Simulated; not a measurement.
Consider a periodic stack without vacuum, fcc Pt (0 0 1) on tetragonal PbTiO3 (0 0 1) (film strained to the substrate, faces as cut): substrate slab Pb3Ti3O9, film Pt12, surface cells [[0, 1], [-1, 0]] and [[0, -1], [2, 1]], film strained by -3.3 and -3.3 %, faces Ti/O and Pt/Pt as cut (like faces can put a slab off its formula). Its start:

```
CELL_PARAMETERS angstrom
      3.83896     0.00000    -0.01426
      0.00000     3.83896     0.06182
     -1.38018     0.43630    27.48317
ATOMIC_POSITIONS crystal
  Pb 0.04569 0.96200 0.12704
  Ti 0.51271 0.47211 0.04774
  O  0.55448 0.49891 0.15888
  O  0.52547 0.99922 0.07094
  O  0.02536 0.49835 0.06971
  Pb 0.10417 0.97753 0.30124
  Ti 0.57685 0.48269 0.22323
  O  0.62614 0.43632 0.33012
  O  0.58289 0.97905 0.24094
  O  0.08312 0.47794 0.24118
  Pb 0.18637 0.90957 0.47266
  Ti 0.65288 0.42114 0.39490
  O  0.69801 0.32723 0.49510
  O  0.66146 0.91172 0.41116
  O  0.16089 0.40768 0.41232
  Pt 0.77580 0.75932 0.65288
  Pt 0.27733 0.26205 0.65280
  Pt 0.23985 0.79313 0.58015
  Pt 0.73382 0.30238 0.56785
  Pt 0.84711 0.70940 0.80912
  Pt 0.34708 0.20940 0.80911
  Pt 0.31310 0.73320 0.73093
  Pt 0.81313 0.23311 0.73122
  Pt 0.90512 0.67419 0.96541
  Pt 0.40864 0.17904 0.96518
  Pt 0.37701 0.69213 0.88714
  Pt 0.87766 0.19119 0.88742
```

The start was prepared with a machine-learned potential, and the result is one local minimum, with the in-plane cell held and forces under 0.04 eV/Å; the film can end far from its bulk form.

Computed with PBE (plane waves to 420 eV, PAW). No spin–orbit coupling; the runs are not spin-polarised. Its k-point mesh 8×8×1, Fermi–Dirac width 0.05 eV.

Problem. Predict the relaxed interface.

Solution. 
- interface area: 14.7 Å²
- period: 27.33 Å
- gaps between the outermost planes at the two interfaces: 1.93 and 2.42 Å
- Pt–Ti contacts across the interfaces within 1.22 times the sum of covalent radii: 1, mean 2.42 Å
- Pb–Pt contacts across the interfaces within 1.22 times the sum of covalent radii: 1, mean 2.99 Å
- O–Pt contacts across the interfaces within 1.22 times the sum of covalent radii: 1, mean 1.94 Å
